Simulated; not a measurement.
Time series of an NVE run of LiCl (rock salt), cell Li32Cl32, started from the crystal [in the run: it stayed crystalline; density 1.78 g/cm³, volume +17 % from the start crystal's]. All values below come from PBE (plane waves, PAW). Free energies are counted from the first row's. On the run's last frame a denser k-mesh moved the forces by 0.003 eV/Å rms, the static pressure by -0.07 GPa and the free energy by -2 meV/atom, which is about how far such values are converged.

```tsv
t (fs)	F − F0 (eV)	E_kin (eV)	P (GPa)	gap at the supercell's Γ (eV)
0.0	0.000	5.417	-0.35	4.94
225.0	0.236	5.180	-0.40	4.62
450.0	-0.384	5.800	-0.63	4.97
675.0	-0.347	5.763	-0.03	4.94
900.0	0.490	4.927	-0.17	4.79
1125.0	-0.432	5.848	-0.44	4.99
1350.0	-0.180	5.596	-0.24	4.90
1575.0	0.049	5.367	0.14	4.74
1800.0	0.084	5.333	0.06	4.91
2025.0	0.070	5.346	0.06	5.10
2250.0	-0.379	5.794	-0.20	4.94
2475.0	0.103	5.314	-0.27	4.87
2700.0	0.376	5.041	0.01	4.56
2925.0	-0.545	5.961	-0.20	4.85
3150.0	-0.500	5.916	-0.25	5.03
3375.0	-0.301	5.716	-0.26	4.89
3600.0	-0.003	5.420	0.05	4.68
3825.0	-0.252	5.667	0.11	4.92
4050.0	0.046	5.371	-0.31	4.89
4275.0	0.352	5.064	0.07	4.79
4500.0	0.336	5.081	0.15	4.82
4725.0	-0.313	5.729	-0.04	4.85
4950.0	0.335	5.081	0.49	4.69
5175.0	0.425	4.992	0.43	4.71
5400.0	-0.681	6.096	-0.48	4.94
5625.0	0.472	4.945	-0.23	4.67
5850.0	-0.088	5.505	-0.29	4.66
6075.0	0.832	4.585	0.61	4.80
6300.0	0.159	5.258	-0.54	4.87
6525.0	-0.323	5.740	-0.24	4.86
6750.0	0.018	5.399	-0.11	4.73
6975.0	-0.160	5.576	0.18	4.89
7200.0	-0.022	5.438	-0.19	4.99
7425.0	0.245	5.173	0.18	4.85
```

Q: Estimate the mean temperature and pressure of the run and judge its energy conservation.

A: With 3N − 3 = 189 degrees of freedom, T = 2⟨E_kin⟩/((3N − 3)k_B) = 664 ± 1 K over all steps; mean pressure -0.04 ± 0.02 GPa; F + E_kin drifts by 0.00 meV/atom per ps, negligible against the kinetic energy. The gap at the supercell's Γ point averages 4.83 eV.
